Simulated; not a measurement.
Consider Sc in the hcp (Mg type) structure (space group P6_3/mmc, No. 194; a = 3.275 Å, c = 5.105 Å; relaxed with 0.1 eV smearing). Axes: x lies along a and z along c of the hexagonal cell.

Structures relaxed with DFT with PBEsol, PAW potentials and a 420 eV plane-wave cutoff, no spin-orbit coupling.

Base:

Simulated powder pattern, Mo Kα, λ = 0.71073 Å (kinematic, ideal powder, no thermal factors, no anomalous dispersion; the 10 strongest lines at most, above 2 %, up to 2θ = 40°):

| 2θ (°) | I/Imax (%) | hkl |
|---|---|---|
| 14.39 | 24 | (100) |
| 16.01 | 24 | (002) |
| 16.48 | 100 | (101) |
| 21.59 | 15 | (102) |
| 25.07 | 19 | (110) |
| 28.19 | 19 | (103) |
| 29.88 | 20 | (112) |
| 30.15 | 15 | (201) |
| 38.07 | 6.4 | (203) |
| 39.59 | 11 | (211) |

Modification: biaxial strain +1.00 %, plane normal [001], relaxed out of plane (Cartesian); in-plane vectors clamped, the third vector and the atoms free.

Where do the lines fall after the change?


Simulated powder pattern, Mo Kα, λ = 0.71073 Å (kinematic, ideal powder, no thermal factors, no anomalous dispersion; the 10 strongest lines at most, above 2 %, up to 2θ = 40°):

```
2θ (°)  I/Imax (%)    hkl
------  ----------  -----
14.25           24  (100)
16.10           23  (002)
16.38          100  (101)
21.56           15  (102)
24.81           19  (110)
28.23           18  (103)
29.72           20  (112)
29.88           15  (201)
37.94          6.4  (203)
39.21           11  (211)
```

The indices refer to the base's conventional cell; one index is shown for lines that coincide.

No phonon test of stability was made. All final runs are without spin polarisation.
